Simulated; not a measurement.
The parent structure is ZrO₂ (space group P4_2/nmc, No. 137; a = 3.584 Å, c = 5.177 Å).

It is then changed as follows: full substitution Zr → Hf, then cell and atoms are relaxed.

Levels (PAW): PBEsol (420 eV, no SOC); r2SCAN (500 eV, no spin-orbit coupling); HSE06 (420 eV, no SOC).

At the geometry relaxed with PBEsol, these levels gave the following band gaps, in shuffled order: (a) 4.57 eV, (b) 6.34 eV, (c) 5.23 eV.

Task: Match each gap to its level.

Result: (a) PBEsol; (b) HSE06; (c) r2SCAN.

Single points use the geometry relaxed with PBEsol. The hybrid gap comes from the SCF mesh plus the semilocal run's edge points and a few special points and is an upper bound. Spin-orbit coupling, missing from the scalar runs, can matter with Hf. No phonon test of stability was made. This is not the structure that HfO2 has at room temperature and ambient pressure. This is not the structure that ZrO2 has at room temperature and ambient pressure.
